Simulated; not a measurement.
A junction of NaI and KBr (rock salt type) with the (110) plane, the lattice of KBr, plain interfaces has a valence offset of -1.23 eV and a conduction offset of -0.16 eV (KBr less NaI; cell of 7/7 layers).

Plane-wave PAW runs of the program at 420 eV without spin–orbit coupling: superlattices relaxed at PBE give the line-up of the potential, and HSE06 the edges of the strained bulks, on coarser meshes and at the points of PBE's edges. Conduction edges are the lowest valleys, and lattices are PBE's, which mostly lie over measured ones. Materials are held in the type named, stable or not, and perovskites are cubic and untilted by symmetry.

The pair is picked from cases where an offset moves by 0.05 eV or more; larger jumps than 0.2 eV per 1 % of strain, or 0.6 eV, are left out as doubtful line-ups.

How do they change on going to the lattice of NaI, all else kept?

The valence offset moves by +0.07 eV to -1.16 eV, and the conduction offset moves by -0.10 eV to -0.26 eV.
